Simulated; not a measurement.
**Si0.75Ge0.25, ordered (0 0 1) on silicon (0 0 1) (film strained to the substrate, started from cuts of the bulks and a machine-learned relaxation; metallic at this level, with no gap by band count)**

A periodic stack without vacuum, Si0.75Ge0.25, ordered (0 0 1) on silicon (0 0 1) (film strained to the substrate, started from cuts of the bulks and a machine-learned relaxation; metallic at this level, with no gap by band count): substrate slab Si24, film Ge4Si10, surface cells [[0, -1], [2, 1]] and [[0, -1], [1, 0]], film strained by -1.1 and -1.1 %, outermost planes Si/Si and GeSi/GeSi as cut, which need not be the usual terminations and can put a slab off its formula.

The start was prepared with a machine-learned potential, and the result is one local minimum, with the in-plane cell held and forces under 0.04 eV/Å; the film can end far from its bulk form. The period holds an odd number of atomic (0 0 1) planes, so the diamond stacking can't close on itself: at one interface the film's first plane has its four bonds flattened instead of tetrahedral. The metallic state and the levels in the gap belong to this faulted stack; a coherent Si/SiGe interface, with every atom tetrahedrally bonded, is semiconducting.

Values marked by level come from PBE (plane waves to 420 eV, PAW); HSE06 (plane waves to 420 eV, PAW). Geometries and values that name no level are of the first. No spin–orbit coupling; PBE gaps are too small against experiment. Its k-point mesh 4×4×1, Fermi–Dirac width 0.05 eV. HSE06 ran on meshes of its own (6×6×6, 3×3×3); its edges and gaps are taken over the mesh and over extra points off it, mostly where PBE has its edges.

```
Quantity                                                                                                                                                                      Result
------------------------------------------------------------------------------------------------------------------  ----------------------------------------------------------------
interface area                                                                                                                                                               29.9 Å²
period                                                                                                                                                                       26.56 Å
gaps between the outermost planes at the two interfaces                                                                                                              1.56 and 1.38 Å
Ge–Si contacts across the interfaces within 1.22 times the sum of covalent radii                                                                                      4, mean 2.51 Å
Si–Si contacts across the interfaces within 1.22 times the sum of covalent radii                                                                                      4, mean 2.44 Å
PBE gap of the stack on the mesh, by band count                                                                     none or nearly none, so that the stack is metallic at this level
Fermi level over the substrate's valence edge (PBE)                                                                                                                         +0.39 eV
valence offset, film less substrate (PBE)                                                                                                                                   +0.23 eV
conduction offset (PBE)                                                                                                                                                     -0.05 eV
valence offset, film less substrate (HSE06 edges on the PBE line-up)                                                                                                        +0.24 eV
conduction offset (HSE06 edges on the PBE line-up)                                                                                                                          -0.05 eV
spin-polarised check at this geometry                                                                                                                        falls back to no moment
levels of the stack inside the substrate's PBE gap at the listed points (of the film's bands or of the interfaces)                                                                 5
```

```yaml
crystal:
  lattice:
    - [5.47006, -0.00033, -0.02004]
    - [0.00019, 5.46902, 0.15561]
    - [-1.25401, 3.29929, 26.66898]
  atoms:
    - { symbol: Si, position: [0.96706, 0.02429, 0.07626] }
    - { symbol: Si, position: [0.46822, 0.52492, 0.07685] }
    - { symbol: Si, position: [0.20994, 0.30952, 0.02555] }
    - { symbol: Si, position: [0.69975, 0.81588, 0.02488] }
    - { symbol: Si, position: [0.49302, 0.94844, 0.17922] }
    - { symbol: Si, position: [0.99345, 0.44766, 0.17978] }
    - { symbol: Si, position: [0.73198, 0.23687, 0.12803] }
    - { symbol: Si, position: [0.22871, 0.73588, 0.12804] }
    - { symbol: Si, position: [0.01879, 0.87177, 0.28209] }
    - { symbol: Si, position: [0.51888, 0.37135, 0.28276] }
    - { symbol: Si, position: [0.25698, 0.16002, 0.23098] }
    - { symbol: Si, position: [0.75491, 0.65969, 0.23092] }
    - { symbol: Si, position: [0.54473, 0.79498, 0.38530] }
    - { symbol: Si, position: [0.04410, 0.29515, 0.38537] }
    - { symbol: Si, position: [0.78296, 0.08226, 0.33386] }
    - { symbol: Si, position: [0.28015, 0.58443, 0.33391] }
    - { symbol: Si, position: [0.07003, 0.72065, 0.48589] }
    - { symbol: Si, position: [0.56977, 0.21713, 0.49024] }
    - { symbol: Si, position: [0.31062, 0.01045, 0.43665] }
    - { symbol: Si, position: [0.80370, 0.50347, 0.43687] }
    - { symbol: Si, position: [0.60413, 0.63375, 0.59128] }
    - { symbol: Si, position: [0.08958, 0.14599, 0.59135] }
    - { symbol: Si, position: [0.84048, 0.92250, 0.53925] }
    - { symbol: Si, position: [0.32408, 0.43860, 0.53965] }
    - { symbol: Ge, position: [0.89885, 0.74850, 0.76239] }
    - { symbol: Si, position: [0.38130, 0.26567, 0.76336] }
    - { symbol: Ge, position: [0.44891, 0.93301, 0.65012] }
    - { symbol: Si, position: [0.78646, 0.26995, 0.65061] }
    - { symbol: Si, position: [0.12477, 0.05809, 0.70973] }
    - { symbol: Si, position: [0.62382, 0.54010, 0.70961] }
    - { symbol: Ge, position: [0.94313, 0.60013, 0.97286] }
    - { symbol: Si, position: [0.44030, 0.10315, 0.97240] }
    - { symbol: Si, position: [0.65310, 0.97613, 0.81300] }
    - { symbol: Si, position: [0.15360, 0.46076, 0.81775] }
    - { symbol: Ge, position: [0.41976, 0.68406, 0.86789] }
    - { symbol: Si, position: [0.91178, 0.17636, 0.86756] }
    - { symbol: Si, position: [0.17705, 0.89772, 0.92018] }
    - { symbol: Si, position: [0.67960, 0.38414, 0.92018] }
```
